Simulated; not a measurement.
**Quick settings and what they miss: SrTiO3 (P1, 10 atoms in the cell)**

Self-consistent single point.

```
SrTiO3
1.0
   -2.76117     2.76117     3.92263
    2.76117    -2.76117     3.92263
    2.76117     2.76117    -3.92263
Sr Ti O
2 2 6
Direct
  0.75226   0.24264   0.49711
  0.25508   0.75642   0.50010
  0.00447   0.00147   0.00643
  0.50219   0.49835   0.98968
  0.77931   0.26527   0.04792
  0.21894   0.72007   0.94785
  0.27786   0.23483   0.50339
  0.72033   0.78202   0.50550
  0.74236   0.74472   0.00240
  0.24721   0.25420   0.99963
```

Method of the run: LDA (PW92), PAW files made with PBE (plane waves).

Base settings: basis.ecutwfc = 30.9 Ry; kpoints.mp_grid.grid = 5 5 6; hamiltonian.xc = lda; hamiltonian.pseudopotentials = {kind: paw} (the program's default PAW files); scf.occupations.method = fixed.

Tight run (finer mesh or higher cutoff; not a proven limit): basis.ecutwfc: 30.9 Ry → 43.4 Ry; kpoints.mp_grid.grid: 5 5 6 → 7 7 9; scf.convergence.dr2_threshold: default (1e-07 eV) → 1e-09 eV. It gave top of the valence band (on the code's own zero) 9.44 eV; gap on the k-point mesh 1.89 eV; pressure -7.67 GPa; largest force (vector length) 1.358 eV/Å.

Quick runs, as changes from the base:
- A: the base itself
- B: basis.ecutwfc: 30.9 Ry → 18.4 Ry; kpoints.mp_grid.grid: 5 5 6 → 3 3 3; hamiltonian.xc: lda → pbesol; scf.occupations.method: fixed → cold; kpoints.mp_grid.shift: default → 0.5 0.5 0.5; scf.occupations.width: default → 0.0147 Ry [PBEsol]
- C: basis.ecutwfc: 30.9 Ry → 24.6 Ry; kpoints.mp_grid.grid: 5 5 6 → 2 2 2; kpoints.mp_grid.shift: default → 0.5 0.5 0.5
- D: basis.ecutwfc: 30.9 Ry → 18.4 Ry; kpoints.mp_grid.grid: 5 5 6 → 6 6 6; scf.occupations.method: fixed → methfessel_paxton; scf.occupations.width: default → 0.0147 Ry
- E: basis.ecutwfc: 30.9 Ry → 15.4 Ry; kpoints.mp_grid.grid: 5 5 6 → 4 4 4; scf.occupations.method: fixed → methfessel_paxton; scf.occupations.width: default → 0.02 Ry

Dashes: energy of B, another energy zero.

Gaps are read on each run's own mesh, which may miss the band edges.

† marks runs with another functional, U, potentials or spin treatment: their distance from the tight run is not a convergence error alone.

The count of work is k-points × plane waves × bands × iterations; it is no time. 

Pressures in the table are the program's without its Pulay estimate, at a fixed set of plane waves; the tight run's value above holds the estimate.

The starting cell comes from a database of computed structures (which also holds hypothetical and non-ambient phases and stackings), without a prior relaxation at this level. Its atoms were displaced at random from the sites of space group no. 140. In the base run, with a pressure of about -8 GPa the cell is away from its equilibrium volume at this level. In the base run, forces exceed 1 eV/Å.

```tsv
run	energy less tight (meV/atom)	pressure less tight (GPa)	largest miss in a force vector (eV/Å)	gap on the mesh less tight (eV)	count of work / tight
A	3.3	-0.47	0.002	0.000	0.15
B†	–	-55.93	0.208	0.222	0.010
C	77.2	-8.42	0.097	0.162	0.0057
D	993.7	-64.75	0.176	0.126	0.080
E	3042.1	-153.60	0.906	-0.058	0.021
```

Among the runs at the tight run's level, the energy misses run from 3.3 to 3042.1 meV/atom.

Left out of this page: 1 run of the series outside the window shown, repeating another row's setting, or not comparable.

Keys are those of the program.
